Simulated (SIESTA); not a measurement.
# A short convergence ladder for Be (P6_3/mmc, 2 atoms in the cell)

```
CELL_PARAMETERS angstrom
      1.13928    -1.97328     0.00000
      1.13928     1.97328     0.00000
      0.00000     0.00000     3.56210
ATOMIC_POSITIONS crystal
  Be 0.33333 0.66667 0.25000
  Be 0.66667 0.33333 0.75000
```

Base method: GGA PBE, numerical atomic orbitals TZP, PseudoDojo PBE standard norm-conserving potentials (rewritten from UPF to PSML) (SIESTA 5.4.2).

Base settings: XC.functional = GGA; XC.authors = PBE; potentials = PseudoDojo PBE standard; PAO.BasisSize = TZP; PAO.EnergyShift = 0.01 Ry; MeshCutoff = 350 Ry; kgrid.MonkhorstPack = 14 14 8; OccupationFunction = FD; ElectronicTemperature = 1160.45 K; PAO.Polarization.NonPerturbative = true.

Core times come from one kind of shared machine, to one figure; runs under 30 s give none.

**The force threshold of a relaxation**

On Be (P-3m1, 2 atoms in the cell): one atom moved by 0.15 angstrom.

In this ladder: MD.TypeOfRun = FIRE; MD.Steps = 40.

The mesh stays at the base's, so the ladder's end is converged at best in this setting alone.

Only quantities that move along the ladder and can be compared are tabulated.

| MD.MaxForceTol | free energy less the last step's (meV/atom) | largest force left (eV/Å) | relaxation steps | core time / last (rough) |
|---|---|---|---|---|
| 0.2 eV/Ang | 1.00 | 0.1901 | 7 | 0.3 |
| 0.1 eV/Ang | 0.04 | 0.0426 | 8 | 0.3 |
| 0.05 eV/Ang | 0.04 | 0.0426 | 8 | 0.4 |
| 0.03 eV/Ang | 0.02 | 0.0295 | 12 | 0.4 |
| 0.02 eV/Ang | 0.00 | 0.0158 | 15 | 0.5 |
| 0.01 eV/Ang | 0.00 | 0.0089 | 16 | 0.6 |
| 0.005 eV/Ang | 0.00 | 0.0045 | 29 | 1.0 |
| 0.001 eV/Ang | 0.00 | 0.0007 | 41 | 1 |

Coarsest MD.MaxForceTol that holds the free energy within 0.5 meV/atom of the last step, with all finer ones: 0.1 eV/Ang, at about 0.3 of the last step's time; the step before is off by 1.0 meV/atom.

Coarsest MD.MaxForceTol that holds the largest force left within 0.02 eV/Å of the last step, with all finer ones: 0.02 eV/Ang; the step before is off by 0.029 eV/Å.

On the base run: the starting cell has typed, rounded lattice constants, without a prior relaxation at this level. Its lattice was rescaled by up to half a per cent. Values carry the incompleteness of an atom-centred basis. In the base run, with a pressure of about -3 GPa the cell is away from its equilibrium volume at this level.
